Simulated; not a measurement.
CsSnBr$_{3}$ under load (space group Pm-3m), PBEsol with spin-orbit coupling, rigid bands. Condition of this run: hydrostatic pressure 5 GPa (the target of the relaxation). Band gap 0.37 eV, N_c = 3.07e19 cm⁻³ and N_v = 2.08e19 cm⁻³ at 300 K, conductivity masses of 0.334 mₑ (electrons) and 0.291 mₑ (holes). Take k_BT = 0.02585 eV.

Find the intrinsic carrier density and the intrinsic Fermi level.

n_i = √(N_c N_v) exp(−E_g/2k_BT) = 2.53e19 × exp(−7.16) = 2.0e16 cm⁻³. The level lies (k_BT/2) ln(N_v/N_c) = -5 meV from mid-gap (positive towards the conduction band). Each 0.1 eV added to the gap lowers n_i by a factor of 6.9.

What thermal injection velocity √(2k_BT/πm) limits a ballistic channel?

9.31e6 cm/s for electrons and 9.97e6 cm/s for holes, a ratio of √(m_h/m_e) = 0.933, for dilute carriers.

What built-in voltage has an abrupt junction with N_A = 1e17 and N_D = 1e18 cm⁻³, all dopants ionised?

V_bi = E_g/e − (k_BT/e) ln(N_c N_v/(N_A N_D)) = 0.37 − 0.02585 × 8.76 = 0.14 V, for the computed gap.

Rigid bands with the computed gap; masses take one relaxation time for all states. PBEsol with spin-orbit coupling strongly underestimates the gaps of tin halide perovskites, and under compression it can invert their band edges, so the gap, n_i and V_bi here belong to this level of theory and aren't estimates for the real material.

CsSnBr3 under load (space group Pm-3m): a high-temperature phase held by its symmetry.
